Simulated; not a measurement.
Band offsets of GaP less AlP at a (111) junction, both in the zinc blende type on the lattice of AlP, plain interfaces, from a 4/5 superlattice relaxed at PBE. Every level ran on that geometry; hybrids on coarser meshes.

Levels used, each named beside its values: PBE (plane waves to 420 eV, PAW); PBE with spin-orbit coupling (plane waves to 420 eV, PAW); HSE06 (plane waves to 420 eV, PAW); HSE06 with spin-orbit coupling (plane waves to 420 eV, PAW). Geometries and values that name no level are of the first. Values not marked SOC have no spin–orbit coupling; PBE gaps are too small against experiment. Its k-point mesh 9×9×1, Fermi–Dirac width 0.01 eV. HSE06 ran on meshes of its own (6×6×2, 6×6×1); its edges and gaps are taken over the mesh and over extra points off it, mostly where PBE has its edges.

```json
[
 {"level": "PBE", "valence offset (eV)": "+0.48", "conduction offset (eV)": "+0.42", "alignment": "type II"},
 {"level": "PBE+SOC", "valence offset (eV)": "+0.49", "conduction offset (eV)": "+0.42", "alignment": "type II"},
 {"level": "HSE06 edges, PBE line-up", "valence offset (eV)": "?", "conduction offset (eV)": "?", "alignment": "?"},
 {"level": "HSE06", "valence offset (eV)": "?", "conduction offset (eV)": "?", "alignment": "–"},
 {"level": "HSE06+SOC", "valence offset (eV)": "?", "conduction offset (eV)": "?", "alignment": "?"}
]
```

Some entries are withheld; supply them.


- HSE06 edges, PBE line-up, valence offset (eV): +0.53
- HSE06 edges, PBE line-up, conduction offset (eV): +0.56
- HSE06 edges, PBE line-up, alignment: type II
- HSE06, valence offset (eV): +0.53
- HSE06, conduction offset (eV): +0.56
- HSE06+SOC, valence offset (eV): +0.53
- HSE06+SOC, conduction offset (eV): +0.56
- HSE06+SOC, alignment: type II

Against the last row, PBE's valence offset differs by -0.05 eV and its conduction offset by -0.14 eV (PBE less that row).
